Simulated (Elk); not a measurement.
Convergence study of the k-point mesh for Cu (Fm-3m, 1 atom in the cell)

```yaml
crystal:
  lattice:
    - [0.00000, 1.81042, 1.81042]
    - [1.81042, 0.00000, 1.81042]
    - [1.81042, 1.81042, 0.00000]
  atoms:
    - { symbol: Cu, position: [0.00000, 0.00000, 0.00000] }
```

Level of theory: PBE, all-electron FP-LAPW, Elk's shipped species files, APW+lo basis with extra local orbitals run with Elk 10.2.4.

Base settings: xctype = 20; rgkmax = 7.5; stype = 3; swidth = 0.00367493 Ha; ngridk = 10 10 10; gmaxvr = 14 1/bohr; nxlo = 2; lorbcnd = true; lmaxi = 2.

Only quantities that move along the ladder and can be compared are tabulated.

The starting cell has typed, rounded lattice constants, without a prior relaxation at this level. Its lattice was rescaled by up to half a per cent. Spin polarisation is off. Values depend on the basis (sphere radii, cutoffs, local orbitals), which need not be converged.

| ngridk | free energy less the last step's (meV/atom) |
|---|---|
| 3 3 3 | -372.03 |
| 5 5 5 | -90.13 |
| 7 7 7 | -35.96 |
| 9 9 9 | -12.16 |
| 10 10 10 | 10.61 |
| 12 12 12 | 3.10 |
| 15 15 15 | 0.43 |
| 18 18 18 | -0.24 |
| 22 22 22 | -0.31 |
| 27 27 27 | 0.14 |
| 34 34 34 | 0.13 |
| 37 37 37 | 0.00 |

Coarsest ngridk that holds the free energy within 0.5 meV/atom of the last step, with all finer ones: 15 15 15; the step before is off by 3.1 meV/atom.
